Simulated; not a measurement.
Input:

```
CELL_PARAMETERS angstrom
      3.47545     0.00000     0.00000
      0.00000     6.13246     0.04960
      0.00000     0.19633     8.04227
ATOMIC_POSITIONS crystal
  V  0.75000 0.24920 0.25593
  V  0.25000 0.75080 0.74407
  V  0.75000 0.80418 0.08979
  V  0.25000 0.19582 0.91021
  O  0.25000 0.25261 0.17716
  O  0.75000 0.74739 0.82284
  O  0.75000 0.94545 0.26972
  O  0.25000 0.05455 0.73028
  O  0.75000 0.55035 0.15710
  O  0.25000 0.44965 0.84290
  O  0.25000 0.85656 0.02640
  O  0.75000 0.14344 0.97360
  O  0.75000 0.30619 0.44408
  O  0.25000 0.69381 0.55592
```

No spin polarisation.

All numbers come from PBEsol (plane waves to 420 eV, PAW, no spin-orbit coupling). Settings: 8×5×4 k-points, 0.05 eV Fermi–Dirac smearing.

### Question
Predict the pressure and space group.

### Answer
Pressure (mean of the normal stresses, compression positive): 29.1 kbar
Space group: P2_1/m (No. 11)

The cells carry an imposed strain or load. Stability against distortions was not tested. All final runs are without spin polarisation. The cell was made from V2O5 (space group P2_1/m, No. 11; a cell from a computed database, its experimental status unchecked; layered, stacked along the Cartesian z axis) by this change: biaxial strain −1.83 %, plane normal [001], relaxed out of plane. No dispersion term is included in the PBEsol runs.

The program is a code for electronic structure.
